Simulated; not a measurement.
**How far PBE and r2SCAN part for hypothetical cubic perovskite RbSrBr3, uniaxial strain ε_xx = +0.33 %**

Take RbSrBr₃ in the cubic perovskite structure (space group Pm-3m, No. 221; a = 5.9987 Å; a hypothetical phase, not in the database extracts checked) as the base. Axes: x, y, z lie along the cube axes.

(Cell as relaxed with PBE.)

Levels (PAW): PBE (420 eV, scalar-relativistic without spin-orbit coupling); r2SCAN (500 eV, no SOC).

Each level relaxes its own structure.

```
base                      PBE    r2SCAN
-------------------  --------  --------
volume per atom      43.17 Å³  42.05 Å³
lattice parameter a   5.999 Å   5.946 Å
band gap              3.88 eV   4.60 eV
```

One thing is altered: the cell is stretched by 0.33 % along x with no lateral relaxation, atoms relaxed at fixed cell.

| quantity | PBE | r2SCAN |
|---|---|---|
| band gap | 3.87 eV | 4.59 eV |
| shift of the gap caused by the change | -0.01 eV | -0.01 eV |
| smallest direct gap | 4.11 eV | 4.83 eV |
| stress (xx, yy, zz, yz, xz, xy; compression positive) | (-0.14, -0.03, -0.03, 0.00, 0.00, 0.00) GPa | (-0.14, -0.01, -0.01, 0.00, 0.00, 0.00) GPa |

PBE's band gap lies 0.72 eV below r2SCAN's; PBE's smallest direct gap lies 0.72 eV below r2SCAN's; the two agree on the shift of the gap caused by the change. The stresses include what the relaxation left in the unstrained cells, about -0.01 GPa with PBE and +0.01 GPa with r2SCAN along each axis; the difference in yy and zz comes from that, not from the response to the strain. Neither level is exact; r2SCAN is the comparison here, not a measurement.

Whether these cells are dynamically stable was not tested. Many cubic perovskites are stable only at high temperature; tilts and polar distortions were not tested.
